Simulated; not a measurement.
Take GaP in the zinc blende structure (space group F-43m, No. 216; a = 5.506 Å) as the base. Axes: x, y, z lie along the cube axes.

Perturbation: biaxial strain −2.56 %, plane normal [001], relaxed out of plane (Cartesian); in-plane vectors clamped, the third vector and the atoms free.

Levels (PAW): PBE (420 eV, scalar-relativistic without spin-orbit coupling); HSE06+SOC (420 eV, with spin-orbit coupling).

The geometry is relaxed with PBE.

PBE lowest conduction level above the VBM at special points: X 1.46 eV; N 1.53 eV; Γ 1.72 eV
PBE valence-band top at Γ: 0.00, 0.00, -0.29 eV

**Question.** How does going to HSE06+SOC change the lowest conduction level above the VBM at special points and valence-band top at Γ?

**Answer.** The lowest conduction level above the VBM at special points changes from X 1.46 eV; N 1.53 eV; Γ 1.72 eV to X 2.05 eV; N 2.32 eV; Γ 2.64 eV; the valence-band top at Γ (three highest Kramers pairs, from the VBM) changes from 0.00, 0.00, -0.29 eV to 0.00, -0.05, -0.34 eV.

Single points use the geometry relaxed with PBE. HSE06 was sampled on its mesh, a few special points and the semilocal edge points, so its gap is an upper bound. Differences between runs with and without spin-orbit coupling are approximate. Whether these cells are dynamically stable was not tested. k-point labels follow each cell's own Brillouin zone.
